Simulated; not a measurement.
Here is the system:

```yaml
crystal:
  lattice:
    - [0.00000, 3.14286, 3.14286]
    - [3.14286, 0.00000, 3.14286]
    - [3.14286, 3.14286, 0.00000]
  atoms:
    - { symbol: K, position: [0.00000, 0.00000, 0.00000] }
    - { symbol: Cl, position: [0.50000, 0.50000, 0.50000] }
```

No spin polarisation.

All numbers come from Kohn–Sham DFT with the PBE functional, run with PAW and 420 eV plane waves, scalar-relativistic without spin-orbit coupling. k-mesh 9×9×9 (Γ-centred); smearing 0.05 eV (Fermi–Dirac).

**Question.** Predict the pressure, space group, width of the top valence band and band gap.

**Answer.** 
```json
{
  "pressure": "0.82 GPa",
  "space_group": "Fm-3m (No. 225)",
  "width_of_the_top_valence_band": "0.47 eV",
  "band_gap": "5.20 eV"
}
```

The cells carry an imposed strain or load. No phonon test of stability was made. The cell was made from KCl in the rock salt structure (space group Fm-3m, No. 225) by this change: isotropic strain −1.50 %.
